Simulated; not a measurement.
Defect migration in rutile GeO2: O vacancy, charge state +2. The step: a nearby O atom hops onto the vacant site; the atom moves 2.58 Å along (0.11, -0.47, -0.48) of the unit cell; the moving atom starts with neighbours 2 Ge at 1.92, Ge at 1.94; O at 2.48 Å and ends with Ge at 1.88, Ge at 1.92, Ge at 1.99; O at 2.40 Å. DFT values are from the program (plane-wave PAW, 420 eV unless said) in a cell of 72 host sites, spin-restricted, static, with no finite-size correction. The charge state is imposed; whether it is stable for some Fermi level was not computed. Forms of the defect that were not tried may lie lower. For the PBE band: the saddle point's order was not checked.

| Level | Forward barrier (eV) | Cost of the band or of the saddle's single point |
|---|---|---|
| CHGNet universal potential (has no charge state), its own band | 1.25 | - |
| PBE, one k-point at (0.250, 0.250, 0.250), band relaxed | 1.53 | very roughly 18 core-minutes |
| PBE, a 2×2×2 k-point mesh shifted by half a step, same geometries | 1.52 | about 90 core-seconds (a rough figure) |
| r2SCAN at 500 eV, one k-point at (0.250, 0.250, 0.250), same geometries | … | roughly 60 core-seconds |

Complete the blanks.


- r2SCAN at 500 eV, one k-point at (0.250, 0.250, 0.250), same geometries, Forward barrier (eV): 1.63

The program is a first-principles code.
